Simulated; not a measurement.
Structures of equal composition on the (111) surface of fcc Ir: a layer of Re in place of the second plane; a layer of Re in place of the third plane. The slabs share one bottom face, and each structure is named by its start. These are constructed structures in small cells; real faces may alloy, dewet or reconstruct in larger ones, and not all known structures of the face are among them. Slabs of about 11 Å, Fermi-Dirac smearing of 0.1 eV. Bottom of the slabs: a bare face, its two planes held. Relaxed from the named starts with such symmetry as they have, on meshes of like density; energies extrapolated to zero smearing; spin only where a row says so; no spin-orbit coupling, no U. Brackets mark spin-polarised runs, whose order is one that fits the cell.

These are PBE (plane waves to 420 eV, PAW) values and carry that method's errors.

Problem. Order them by energy per 1x1 cell (lowest first) at the level PBE.

Solution. a layer of Re in place of the second plane (0.000 eV), a layer of Re in place of the third plane (0.262 eV)
